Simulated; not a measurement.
**SiC: alloy series**

Start from SiC in the zinc blende structure (space group F-43m, No. 216).

```xyz
2
Lattice="0.0000 2.1784 2.1784 2.1784 0.0000 2.1784 2.1784 2.1784 0.0000" Properties=species:S:1:pos:R:3 pbc="T T T"
C      3.2676     3.2676     3.2676
Si     0.0000     0.0000     0.0000
```

The other end (x = 1) is AlC in the zinc blende structure (space group F-43m, No. 216; a hypothetical phase, not in the database extracts checked): 12.40 Å³/atom, gap zero; this end may not be an ambient phase.

Al replaces a fraction x of Si; each row is one arrangement (x, atoms in the cell, starting space group or random), fully relaxed.

Method: DFT with PBEsol, PAW potentials and a 420 eV plane-wave cutoff, no spin-orbit coupling.

Notes on the quantities. mixing energy: to 0.01 eV only: unlike meshes or grids; against an end that may be hypothetical; deviation of the volume from the linear: Vegard-type) interpolation.

| case | mixing energy | deviation of the volume from the linear | shortest interatomic distance |
|---|---|---|---|
| base | – | – | 1.887 Å |
| x(Al) = 0.25, 8 atoms, P-4m2 | -0.03 eV/atom | -0.6 % | 1.859 Å |
| x(Al) = 0.25, 8 atoms, R3m | -0.01 eV/atom | -0.8 % | 1.844 Å |
| x(Al) = 0.25, 8 atoms, Cm | -0.01 eV/atom | -0.7 % | 1.863 Å |
| x(Al) = 0.333, 6 atoms, Imm2 | -0.03 eV/atom | -0.8 % | 1.873 Å |
| x(Al) = 0.5, 4 atoms, P-4m2 | -0.04 eV/atom | -1.3 % | 1.874 Å |
| x(Al) = 0.5, 8 atoms, Pmn2_1 | -0.02 eV/atom | -1.1 % | 1.863 Å |
| x(Al) = 0.75, 8 atoms, Amm2 | -0.03 eV/atom | -2.0 % | 1.881 Å |

Each cell is one ordered arrangement of few atoms, which overstates ordering effects compared with a random alloy. Whether these cells are dynamically stable was not tested. All final runs are without spin polarisation. An odd electron count without spin: AlSi3C4, AlC, AlSi2C3, AlSiC2 and Al3SiC4.
